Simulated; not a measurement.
Step by step: formation energy of ZrPbO3 (R3c) from the elements

Consider the formation energy of ZrPbO3 (R3c) from the elements. Reaction: Zr (hcp) + Pb (fcc) + 3/2 O2 (gas) → ZrPbO3 (R3c). Negative: the products are lower in energy. The value is per atom of the solid.

ZrPbO3 (R3c), 10 atoms in the cell; this is a structure built by hand that this text hasn't matched to a measured one. Conventional cell: a = b = 5.8710 Å, c = 14.4767 Å, α = β = 90.00°, γ = 120.00°.

Method: PAW, neutral cells at 0 K with nuclei at rest, on structures from PBE+D3(BJ). The program runs with its default PAW set. Other levels take these structures. The lattices are those relaxed with PBE+D3(BJ), so at other levels the solids can be strained, which adds to the spread. Spin-orbit coupling is left out.

Total energies of the cells in eV, at zero smearing width. They compare only within one column; the weights balance every element.

| cell | atoms | weight | r2SCAN+D4 | RPBE |
|---|---|---|---|---|
| ZrPbO3 (R3c) | 10 | +1 | -35655.65203 | -35649.40496 |
| Zr (hcp) | 2 | −1 | -8390.14836 | -8381.27706 |
| Pb (fcc) | 1 | −2 | -11920.99146 | -11921.63707 |
| O2 (gas) | 2 | −3 | -1131.96199 | -1133.88935 |

r2SCAN+D4: (-35655.65203) − (-8390.14836) − 2 × (-11920.99146) − 3 × (-1131.96199) = -27.635 eV; dividing by 10 atoms gives -2.76 eV/atom.

RPBE: (-35649.40496) − (-8381.27706) − 2 × (-11921.63707) − 3 × (-1133.88935) = -23.186 eV; dividing by 10 atoms gives -2.32 eV/atom.

What follows from the r2SCAN+D4 value: A formula unit of ZrPbO3 has 5 atoms, so it forms with -2.7635 × 5 = -13.818 eV, or -1333.2 kJ/mol at 96.485 kJ/mol per eV.
